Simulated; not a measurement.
Terminations of the (113) surface of germanium, measured from the surface '1 pair of surface atoms bonded, H on every dangling bond'. Atoms come from or go to: C: graphite, Cl: ½ Cl2(g), Ge: germanium, H: ½ H2(g), Si: silicon. ΔE is the energy of forming the row's surface from that one (negative: more stable at these reservoirs); the vacuum level's shift is aligned on the shared bottom. No zero-point or thermal terms. These are constructed structures in small cells; real faces may alloy, dewet or reconstruct in larger ones, and not all known structures of the face are among them. Slabs of about 14 Å with all that they carry, Fermi-Dirac smearing of 0.025 eV. Bottom of the slabs: built like the top, H on every dangling bond, free. Relaxed from the named starts with such symmetry as they have, on meshes of like density; energies extrapolated to zero smearing; no spin-orbit coupling, no U. Spin-polarised runs, if any, are marked in brackets, and their order is one that fits the cell; the others ran without spin. Where a second, spin-polarised start was run, the lower counts. A dash marks a value that is undefined for that row (no clear gap, or no work function of a gapped slab) or was not read reliably on its mesh.

All values below come from PBE (plane waves to 420 eV, PAW).

```csv
surface,atoms added per 1x1,ΔE per 1x1 (eV),slab gap (eV),shift of the vacuum level (eV)
"1 pair of surface atoms bonded, Si on one of 4 atoms of the third shell, no caps","-0.5 Ge, -2 H, +0.5 Si",[?],[?],0.00
"1 pair of surface atoms bonded, Si on the surface atoms and those under them, H on every dangling bond","-4 Ge, +4 Si",-0.04,0.86,0.01
"1 pair of surface atoms bonded, C on one of 4 atoms under the surface, Cl on every dangling bond (1 C–Ge bonds formed; like top atoms buckled by 0.6 Å)","+0.5 C, +2 Cl, -0.5 Ge, -2 H",-1.52,0.46,1.66
"1 pair of surface atoms bonded, Cl on every dangling bond","+2 Cl, -2 H",[?],0.73,1.60
"1 pair of surface atoms bonded, H on both atoms of one pair (paired Ge at depth 0.0 Å) alone",-1 H,0.58,0.28,0.10
"1 pair of surface atoms bonded, H on all but both atoms of one pair (paired Ge at depth 0.0 Å)",-1 H,[?],0.40,0.01
```

Problem. Fill in the missing entries.

Solution. 
- 1 pair of surface atoms bonded, Si on one of 4 atoms of the third shell, no caps, ΔE per 1x1 (eV): 0.82
- 1 pair of surface atoms bonded, Si on one of 4 atoms of the third shell, no caps, slab gap (eV): 0.41
- 1 pair of surface atoms bonded, Cl on every dangling bond, ΔE per 1x1 (eV): -2.74
- 1 pair of surface atoms bonded, H on all but both atoms of one pair (paired Ge at depth 0.0 Å), ΔE per 1x1 (eV): 0.53
